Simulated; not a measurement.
**SnO: response to strain**

Consider SnO (space group P4/nmm, No. 129; a = 3.769 Å, c = 4.557 Å; layered, stacked along the Cartesian z axis; relaxed with 0.1 eV smearing).

Strains are applied to the cell and any free atomic positions relax.

Level of theory: PBEsol-D3(BJ) (PAW; 420 eV plane waves; without spin-orbit coupling).

Notes on the quantities. energy relative to the base: free energy F; pressure: mean of the normal stresses, compression positive.

```tsv
case	energy relative to the base	pressure	shortest interatomic distance	largest internal atomic displacement
base	0 meV/atom	0.0 GPa	2.211 Å	–
isotropic strain +0.60 %	+0.9 meV/atom	-1.0 GPa	2.217 Å	0.013 Å
isotropic strain +1.20 %	+3.6 meV/atom	-1.9 GPa	2.224 Å	0.026 Å
isotropic strain +1.80 %	+8.0 meV/atom	-2.8 GPa	2.231 Å	0.039 Å
```

Whether these cells are dynamically stable was not tested. The final runs are not spin-polarised.
